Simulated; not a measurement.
Consider the following.

End structure of a constructed model of the (111) surface of silicon, from a spin-polarised start, full As adlayer on top sites (bottom of the slab: 1 F on 1 bottom site):

```
CELL_PARAMETERS angstrom
      3.86787     0.00000     0.00000
     -1.93394     3.34968     0.00000
      0.00000     0.00000    30.50000
ATOMIC_POSITIONS crystal
  Si 0.00000 0.00000 0.31994
  Si 0.33333 0.66667 0.34582
  Si 0.33333 0.66667 0.42340
  Si 0.66667 0.33333 0.44925
  Si 0.66667 0.33333 0.52685
  Si 0.00000 0.00000 0.55277
  Si 0.00000 0.00000 0.63059
  Si 0.33333 0.66667 0.65780
  F  0.00000 0.00000 0.26686
  As 0.33333 0.66667 0.73429
```

Slab: 10 atoms, 14.3 Å thick at the start with caps and adatoms; k 8x8x1, smearing 0.025 eV, dipole-corrected; 2 atoms held, the rest relaxed; symmetry of the start imposed; spin-polarised, no spin-orbit, no U. The slab shows no gap over 0.04 eV on its mesh. The starting moment vanished. It is one candidate, not shown to be the stable structure of the face.

Problem. What work function of the top face does PBE run with an electronic-structure code give?

Solution. 5.12 eV
